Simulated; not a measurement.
Base system: NaF in the rock salt structure (space group Fm-3m, No. 225; a = 4.701 Å). Axes: x, y, z lie along the cube axes.

Computed with plane-wave PAW DFT at the PBE level (unnamed code 420 eV), spin-orbit coupling left out.

For the base:

| Property | Value |
|---|---|
| Valence-band top at Γ | 0.00, 0.00, 0.00 eV |
| Band gap | 6.09 eV |

The change: biaxial strain +2.00 %, plane normal [001], relaxed out of plane (Cartesian); in-plane vectors clamped, the third vector and the atoms free.

Question: What does the calculation give for the valence-band top at Γ after the change?

Answer: The valence-band top at Γ (three highest levels, from the VBM) becomes 0.00, 0.00, -0.01 eV (base: 0.00, 0.00, 0.00 eV).

Question: Predict the new energy relative to the base.

Answer: The energy increases by 3.0 meV/atom.

Question: What happens to the band gap?

Answer: The band gap shrinks by 0.16 eV to 5.93 eV.

Whether these cells are dynamically stable was not tested.
